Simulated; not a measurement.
The reference is GaSe in the beta-GaS type structure (space group P6_3/mmc, No. 194; layered, stacked along the Cartesian z axis).

```
CELL_PARAMETERS angstrom
      3.75358     0.00000     0.00000
     -1.87679     3.25069     0.00000
      0.00000     0.00000    16.11790
ATOMIC_POSITIONS crystal
  Ga 0.33333 0.66667 0.17457
  Ga 0.66667 0.33333 0.67457
  Ga 0.66667 0.33333 0.82543
  Ga 0.33333 0.66667 0.32543
  Se 0.33333 0.66667 0.60270
  Se 0.66667 0.33333 0.10270
  Se 0.66667 0.33333 0.39730
  Se 0.33333 0.66667 0.89730
```

Level of theory: r2SCAN+rVV10, PAW, 500 eV (scalar-relativistic without spin-orbit coupling).

One change was made to it. Results:

```csv
quantity,base,after
c/a ratio,4.294,4.120
gap character,direct at Γ,"indirect, Γ → K"
density,5.02 g/cm³,6.29 g/cm³
"valence-band top at Γ (three highest levels, from the VBM)","0.00, -1.26, -1.26 eV","0.00, -1.26, -1.26 eV"
```

Q: Name the change that was made.
(A) pressure −1 GPa
(B) pressure 15 GPa
(C) pressure 4.5 GPa
(D) pressure 2.1 GPa

A: B, pressure 15 GPa. For comparison, the valence-band top at Γ in the other runs: pressure 4.5 GPa gives 0.00, -1.38, -1.38 eV; pressure −1 GPa gives 0.00, -1.09, -1.09 eV; pressure 2.1 GPa gives 0.00, -1.36, -1.36 eV.

Load acts through the strain it causes; cell and atoms are relaxed under it. Whether these cells are dynamically stable was not tested. Competing high-pressure phases were not computed.
